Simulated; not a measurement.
Start of a relaxation of (InSb)9/(CdTe)7 zinc blende (110) superlattice on InSb (the substrate's cell is 0.3 % off cubic on its mesh, so the two in-plane strains differ):

```yaml
crystal:
  lattice:
    - [4.69647, 0.00000, 0.00000]
    - [0.00000, 6.62475, 0.00000]
    - [0.00000, 0.00000, 37.52961]
  atoms:
    - { symbol: In, position: [0.00000, 0.00000, 0.00000] }
    - { symbol: Sb, position: [0.50000, 0.25000, 0.00000] }
    - { symbol: In, position: [0.50000, 0.50000, 0.06257] }
    - { symbol: Sb, position: [0.00000, 0.75000, 0.06257] }
    - { symbol: In, position: [0.00000, 0.00000, 0.12514] }
    - { symbol: Sb, position: [0.50000, 0.25000, 0.12514] }
    - { symbol: In, position: [0.50000, 0.50000, 0.18771] }
    - { symbol: Sb, position: [0.00000, 0.75000, 0.18771] }
    - { symbol: In, position: [0.00000, 0.00000, 0.25028] }
    - { symbol: Sb, position: [0.50000, 0.25000, 0.25028] }
    - { symbol: In, position: [0.50000, 0.50000, 0.31285] }
    - { symbol: Sb, position: [0.00000, 0.75000, 0.31285] }
    - { symbol: In, position: [0.00000, 0.00000, 0.37542] }
    - { symbol: Sb, position: [0.50000, 0.25000, 0.37542] }
    - { symbol: In, position: [0.50000, 0.50000, 0.43799] }
    - { symbol: Sb, position: [0.00000, 0.75000, 0.43799] }
    - { symbol: In, position: [0.00000, 0.00000, 0.50056] }
    - { symbol: Sb, position: [0.50000, 0.25000, 0.50056] }
    - { symbol: Cd, position: [0.50000, 0.50000, 0.56305] }
    - { symbol: Te, position: [0.00000, 0.75000, 0.56305] }
    - { symbol: Cd, position: [0.00000, 0.00000, 0.62546] }
    - { symbol: Te, position: [0.50000, 0.25000, 0.62546] }
    - { symbol: Cd, position: [0.50000, 0.50000, 0.68787] }
    - { symbol: Te, position: [0.00000, 0.75000, 0.68787] }
    - { symbol: Cd, position: [0.00000, 0.00000, 0.75028] }
    - { symbol: Te, position: [0.50000, 0.25000, 0.75028] }
    - { symbol: Cd, position: [0.50000, 0.50000, 0.81269] }
    - { symbol: Te, position: [0.00000, 0.75000, 0.81269] }
    - { symbol: Cd, position: [0.00000, 0.00000, 0.87510] }
    - { symbol: Te, position: [0.50000, 0.25000, 0.87510] }
    - { symbol: Cd, position: [0.50000, 0.50000, 0.93751] }
    - { symbol: Te, position: [0.00000, 0.75000, 0.93751] }
```

Computed with PBE (plane waves to 420 eV, PAW). No spin–orbit coupling. Its k-point mesh 7×5×1, Fermi–Dirac width 0.01 eV.

Held fixed: cell quantities a, b, angles; free forces relaxed under 0.02 eV/Å.

### Question
What does it relax into, and how much energy is released?

### Answer
The energy falls by 0.063 eV, and the end has space group Pmm2, which the start had and the run cannot lower.

```yaml
crystal:
  lattice:
    - [4.69647, 0.00000, 0.00000]
    - [0.00000, 6.62475, 0.00000]
    - [0.00000, 0.00000, 37.51375]
  atoms:
    - { symbol: In, position: [0.00000, 0.00147, 0.00202] }
    - { symbol: Sb, position: [0.50000, 0.24686, 0.99891] }
    - { symbol: In, position: [0.50000, 0.48582, 0.06224] }
    - { symbol: Sb, position: [0.00000, 0.73669, 0.06251] }
    - { symbol: In, position: [0.00000, 0.98866, 0.12492] }
    - { symbol: Sb, position: [0.50000, 0.23910, 0.12517] }
    - { symbol: In, position: [0.50000, 0.48869, 0.18770] }
    - { symbol: Sb, position: [0.00000, 0.73916, 0.18762] }
    - { symbol: In, position: [0.00000, 0.98858, 0.25028] }
    - { symbol: Sb, position: [0.50000, 0.23909, 0.25028] }
    - { symbol: In, position: [0.50000, 0.48869, 0.31286] }
    - { symbol: Sb, position: [0.00000, 0.73916, 0.31295] }
    - { symbol: In, position: [0.00000, 0.98866, 0.37564] }
    - { symbol: Sb, position: [0.50000, 0.23910, 0.37539] }
    - { symbol: In, position: [0.50000, 0.48582, 0.43832] }
    - { symbol: Sb, position: [0.00000, 0.73669, 0.43805] }
    - { symbol: In, position: [0.00000, 0.00147, 0.49854] }
    - { symbol: Sb, position: [0.50000, 0.24686, 0.50165] }
    - { symbol: Cd, position: [0.50000, 0.50377, 0.56179] }
    - { symbol: Te, position: [0.00000, 0.75938, 0.56345] }
    - { symbol: Cd, position: [0.00000, 0.01631, 0.62573] }
    - { symbol: Te, position: [0.50000, 0.26450, 0.62583] }
    - { symbol: Cd, position: [0.50000, 0.51416, 0.68815] }
    - { symbol: Te, position: [0.00000, 0.76339, 0.68782] }
    - { symbol: Cd, position: [0.00000, 0.01356, 0.75028] }
    - { symbol: Te, position: [0.50000, 0.26281, 0.75028] }
    - { symbol: Cd, position: [0.50000, 0.51416, 0.81241] }
    - { symbol: Te, position: [0.00000, 0.76339, 0.81274] }
    - { symbol: Cd, position: [0.00000, 0.01631, 0.87483] }
    - { symbol: Te, position: [0.50000, 0.26450, 0.87473] }
    - { symbol: Cd, position: [0.50000, 0.50377, 0.93877] }
    - { symbol: Te, position: [0.00000, 0.75938, 0.93712] }
```
